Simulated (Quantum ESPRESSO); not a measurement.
Quantum ESPRESSO 7.5, DFT, PBE, plane waves, SSSP 1.1.2 efficiency PBE: Al(100) slab of 13 layers, 1x1, atoms displaced (Al13), unrelaxed, 13 atoms. Basis and mesh were picked for this test and aren't claimed converged.

cell: 2.86, 2.86, 36.30 Å; 90, 90, 90°
distance to the nearest atom: 2.70 to 2.84 Å
task: scf
k mesh: 5×5×1
ecutwfc: 45 Ry
ecutrho: 360 Ry
occupations: smearing
smearing: mv
degauss: 0.02 Ry
conv_thr: 1.3e-08 Ry
tprnfor: true
tstress: false
k-point pools (-nk): 8
diagonalization: david (default)
mixing_mode: plain (default)
mixing_beta: 0.7 (default)
mixing_ndim: 8 (default)
k-points computed: 13
bands: 24
electrons: 39
G-vectors of the density: 231995
FFT grid: 36×36×432

One run each. The counts of a restarted run leave out the earlier run.

All on 8 ranks. Base settings, kept where nothing else is said: startingwfc = atomic+random (default), startingpot = atomic (default), start = no earlier run (default). The settings tried:
- the base settings
- startingpot = file, start = density of a run with one atom 0.03 Å away
- startingwfc = file, startingpot = file, start = density and orbitals of a run with one atom 0.03 Å away
- startingwfc = random
- startingwfc = file, start = orbitals of a run with one atom 0.03 Å away
- startingwfc = atomic

Question: Name the extremes by SCF iterations: fewest, most, and any that don't converge.

Answer: Fewest SCF iterations, with those close behind: startingwfc = file, startingpot = file, start = density and orbitals of a run with one atom 0.03 Å away (18); startingpot = file, start = density of a run with one atom 0.03 Å away (20). Most among those that reach the base run's result: the base settings (37); startingwfc = random (34); startingwfc = atomic (34); startingwfc = file, start = orbitals of a run with one atom 0.03 Å away (33). All converged.

| setting | SCF iterations | end |
|---|---|---|
| startingwfc = file, startingpot = file, start = density and orbitals of a run with one atom 0.03 Å away | 18 | converged |
| startingpot = file, start = density of a run with one atom 0.03 Å away | 20 | converged |
| startingwfc = file, start = orbitals of a run with one atom 0.03 Å away | 33 | converged |
| startingwfc = atomic | 34 | converged |
| startingwfc = random | 34 | converged |
| the base settings | 37 | converged |
